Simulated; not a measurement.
An H-capped wurtzite CdSe nanowire along [0001], 12 atoms a period besides the caps, stretched and compressed along its axis from its relaxed period of 6.856 Å, atoms relaxed at each length.

All values below come from PBE (plane waves to 420 eV, PAW). Mesh 1×1×6. No spin polarisation. Periodic along z alone, with about 11 Å of vacuum beside it. An idealised model, cut from the bulk lattice. Symmetry and one short period hold its shape; lower forms weren't sought. Values not marked SOC lack spin–orbit coupling. Buckling under compression is shut out by symmetry and the short period. Energies are free energies at a Fermi–Dirac width of 0.02 eV, from the unstrained cell.

```tsv
strain (%)	energy (meV a period)	axial force (nN)	PBE gap (eV)
-3.0	+19	-0.32	3.47
-1.5	+5	-0.19	3.46
0.0	0	+0.01	3.43
+1.5	+6	+0.15	3.40
+3.0	+16	+0.26	3.34
+6.0	+56	+0.40	3.24
```
